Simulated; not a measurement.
The starting structures come from a database of crystals and need not be the phases stable at ambient conditions.

By PBEsol, the system below comes out a metal.

Given:

```
CELL_PARAMETERS angstrom
      4.73416     0.00000     0.00000
     -2.36708     4.09990     0.00000
      0.00000     0.00000     4.37187
ATOMIC_POSITIONS crystal
  Cr 0.00000 0.32692 0.25208
  Cr 0.67308 0.67308 0.25208
  Cr 0.32692 0.00000 0.25208
  Cr 0.32692 0.32692 0.74792
  Cr 0.00000 0.67308 0.74792
  Cr 0.67308 0.00000 0.74792
  N  0.33333 0.66667 0.50000
  N  0.66667 0.33333 0.50000
  N  0.00000 0.00000 0.00000
```

Space group of this cell: P-31m. The cell was relaxed by PBE-D3(BJ); by PBEsol its mean pressure is -3.3 GPa.

Signs of the converged moments (0: under 0.4 μB), in the order of the atoms: 0 0 0 0 0 0 0 0 0.

The current flows along the normal of the first two printed cell vectors, the (001) plane of the conventional cell. No spin-orbit coupling; the value is a mean over 0.1 eV about the Fermi level. The run is spin-polarised; it started from parallel moments on Cr, which vanished, so the value is for a non-magnetic state. Antiferromagnetic starts were not tried.

Problem. Give the ballistic conductance per area that the program with PBEsol yields.

Solution. 0.83 × 10¹⁵ S/m² for both spins.
